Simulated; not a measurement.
# Response to strain in ZrSe2

The parent structure is ZrSe₂ in the CdI2 type structure (space group P-3m1, No. 164; a = 3.6598 Å, c = 5.8412 Å; layered, stacked along the Cartesian z axis; relaxed with 0.1 eV smearing). Axes: x lies along a and z along c of the hexagonal cell.

Strains are applied to the cell and any free atomic positions relax; under biaxial strain the out-of-plane vector relaxes too.

The values are results of PBEsol-D3(BJ) (plane waves to 420 eV, PAW, no SOC), not measurements. At this level the unstrained crystal is a semimetal whose bands overlap by 0.39 eV, and its cell is too small: real ZrSe₂ is a semiconductor with clearly longer a and c. The strains are counted from this contracted cell.

Notes on the quantities. in-plane stress: mean in-plane stress (compression positive).

```tsv
case	out-of-plane strain	in-plane stress	shortest interatomic distance
base	–	–	2.655 Å
biaxial strain −3.00 %, plane normal [001], relaxed out of plane	+1.25 %	+4.2 GPa	2.639 Å
biaxial strain −2.50 %, plane normal [001], relaxed out of plane	+1.03 %	+3.5 GPa	2.641 Å
biaxial strain −0.50 %, plane normal [001], relaxed out of plane	+0.21 %	+0.7 GPa	2.652 Å
biaxial strain +0.50 %, plane normal [001], relaxed out of plane	-0.20 %	-0.7 GPa	2.659 Å
biaxial strain +1.00 %, plane normal [001], relaxed out of plane	-0.41 %	-1.3 GPa	2.662 Å
biaxial strain +1.50 %, plane normal [001], relaxed out of plane	-0.61 %	-1.9 GPa	2.665 Å
biaxial strain +2.00 %, plane normal [001], relaxed out of plane	-0.82 %	-2.5 GPa	2.668 Å
biaxial strain +2.50 %, plane normal [001], relaxed out of plane	-1.02 %	-3.1 GPa	2.672 Å
biaxial strain +3.00 %, plane normal [001], relaxed out of plane	-1.23 %	-3.7 GPa	2.675 Å
```

Stability against distortions was not tested. All final runs are without spin polarisation.

The program is a code for electronic structure.
